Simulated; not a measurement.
PbF2: response to strain

The parent structure is PbF2 in the fluorite structure (space group Fm-3m, No. 225; a = 6.001 Å). Axes: x, y, z lie along the cube axes.

Strains are applied to the cell and any free atomic positions relax; under biaxial strain the out-of-plane vector relaxes too.

Method: plane-wave PAW DFT at the PBE level (unnamed code 420 eV), scalar-relativistic without spin-orbit coupling.

Notes on the quantities. pressure: mean of the normal stresses, compression positive.

```csv
variant,smallest direct gap,electron mass,space group,shortest interatomic distance,pressure
base,4.56 eV,"2.5 mₑ along k, 0.51 mₑ across (at X)",Fm-3m (No. 225),2.598 Å,0.00 GPa
"biaxial strain −1.79 %, plane normal [001], relaxed out of plane",4.52 eV,–,I4/mmm (No. 139),2.583 Å,1.28 GPa
"biaxial strain +1.21 %, plane normal [001], relaxed out of plane",4.54 eV,–,I4/mmm (No. 139),2.610 Å,-0.84 GPa
"biaxial strain +0.60 %, plane normal [110], relaxed out of plane",4.55 eV,"2.5 mₑ along k, 0.51 mₑ across (at T)",Immm (No. 71),2.596 Å,-0.36 GPa
"biaxial strain −1.96 %, plane normal [111], relaxed out of plane",4.56 eV,"2.6 mₑ along k, 0.50 mₑ across (at X)",R-3m (No. 166),2.569 Å,1.18 GPa
isotropic strain −1.21 %,4.57 eV,"2.9 mₑ along k, 0.50 mₑ across (at X)",Fm-3m (No. 225),2.567 Å,2.65 GPa
isotropic strain −1.09 %,4.57 eV,"2.8 mₑ along k, 0.50 mₑ across (at X)",Fm-3m (No. 225),2.570 Å,2.37 GPa
isotropic strain +1.65 %,4.55 eV,"2.1 mₑ along k, 0.52 mₑ across (at X)",Fm-3m (No. 225),2.641 Å,-2.91 GPa
uniaxial strain ε_xx = +1.40 %,4.54 eV,"2.6 mₑ along k, 0.51 mₑ across (at X)",I4/mmm (No. 139),2.611 Å,-0.90 GPa
tensor shear ε_xy = −1.10 %,4.56 eV,"2.4 mₑ along k, 0.51 mₑ across (at X)",Immm (No. 71),2.586 Å,0.01 GPa
```

A biaxial case was relaxed in a doubled cell and then solved in the primitive one. Spin-orbit coupling, missing from the scalar runs, can matter with Pb. Masses are band curvatures over ±0.01 Å⁻¹ around the edge. Along k means along the line from Γ to the band edge. Whether these cells are dynamically stable was not tested.
